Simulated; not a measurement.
Start from MoTe2 in the 2H-MoS2 type structure (space group P6_3/mmc, No. 194; a = 3.497 Å, c = 13.696 Å; layered, stacked along the Cartesian z axis).

Level of theory: PBE-D3(BJ) (plane waves to 420 eV, PAW, scalar-relativistic without spin-orbit coupling).

Before the change:

| Item | Result |
|---|---|
| Volume per atom | 24.17 Å³ |
| Band gap | 0.60 eV |

It is then changed as follows: the layers are restacked (two layers a cell, second turned by 180° and shifted by a/√3 one way, start P6_3/mmc; a/√3 is a third of the long diagonal of a hexagonal layer's cell, and shifts in brackets are in units of the in-plane vectors) and relaxed.

Starting cell:

```
CELL_PARAMETERS angstrom
     -1.74831    -3.02815     0.00000
     -1.74831     3.02815     0.00000
      0.00000     0.00000   -13.69583
ATOMIC_POSITIONS crystal
  Te 0.33333 0.66667 0.00000
  Mo 0.66667 0.33333 0.86732
  Te 0.33333 0.66667 0.73465
  Te 0.00000 0.00000 0.50000
  Mo 0.66667 0.33333 0.36732
  Te 0.00000 0.00000 0.23465
```

Question: How does this affect the volume per atom and band gap?

Answer: The volume per atom grows by 0.66 Å³, from 24.17 Å³ to 24.83 Å³; the band gap grows by 0.14 eV, from 0.60 eV to 0.74 eV.

With Te present, leaving out spin-orbit coupling can change the band edges. Stability against distortions was not tested. The program warned that a D3 coordination switch lies within reach, so dispersion energies are less smooth here.

The program is an electronic-structure code.
